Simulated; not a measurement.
Cost and result by functional for the adsorption energy of Cl on the 1x1 (101) (indexed on the two-atom tetragonal cell) surface of TiAl (cut with top plane Al + Ti), one in a 2x1 cell, started at the site 'hollow Al-Ti-Ti over Al at depth 4.7 Å', in the program (plane waves, PAW). Single points on the PBE structure, on one kind of machine; costs are rough ratios of the slab run's core time (references not counted) to the cheapest single point. r2SCAN's cost holds its higher cutoff (500 against 420 eV). The yardstick is r2SCAN, the highest level run here, not a measurement.

Slab: 17 atoms, 7.1 Å thick at the start under the adsorbate (thin: gaps and levels are the slab's own); k 5x6x1, smearing 0.1 eV, dipole-corrected; 8 atoms held, the rest relaxed; held to the start's symmetry, so lower structures may exist; no spin, no spin-orbit, no U, no dispersion correction. At the end it is bonded to Al + 2 Ti. In PBE it is, or lies within 0.03 eV of, the lowest of the starts that converged. These notes are the PBE run's. Adsorption energies are against ½ Cl2(g). A negative adsorption energy means that the adsorbate is more stable on the surface than in its reference.

```csv
functional,relative cost,adsorption energy (eV),less r2SCAN (eV)
RPBE,1,-2.79,0.55
r2SCAN,2,-3.34,0.00
PBE (the relaxed run's value),–,-3.01,0.33
```

Of the other levels, PBE lies closest to r2SCAN (0.33 eV) and RPBE furthest (0.55 eV). Differences are of unrounded values. Closeness to the yardstick is no proof of accuracy.

The program is a code for electronic structure.
